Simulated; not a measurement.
Consider ZnF$_{2}$ in the rutile structure (space group P4_2/mnm, No. 136; a = 4.717 Å, c = 3.129 Å). Axes: x, y, z lie along a, b, c of the conventional cell.

All numbers come from DFT with PBEsol, PAW potentials and a 420 eV plane-wave cutoff, spin-orbit coupling left out.

For the base:

* **Pressure**: 0.00 GPa
* **Electron mass**: 0.40 mₑ along c, 0.44 mₑ across (at Γ)

One thing is altered: uniaxial strain ε_xx = −2.40 %, all other strain components held at zero, atoms relaxed at fixed cell.

### Question
What does the calculation give for the pressure and electron mass after the change?

### Answer
The pressure (mean of the normal stresses, compression positive) goes from zero to 2.55 GPa; the electron mass changes from 0.40 mₑ along c, 0.44 mₑ across (at Γ) to 0.40 mₑ along z, 0.44 mₑ across (at Γ).

The levels and masses belong to the bands next to the band gap. Effective masses come from finite differences of ±0.01 Å⁻¹. Stability against distortions was not tested.
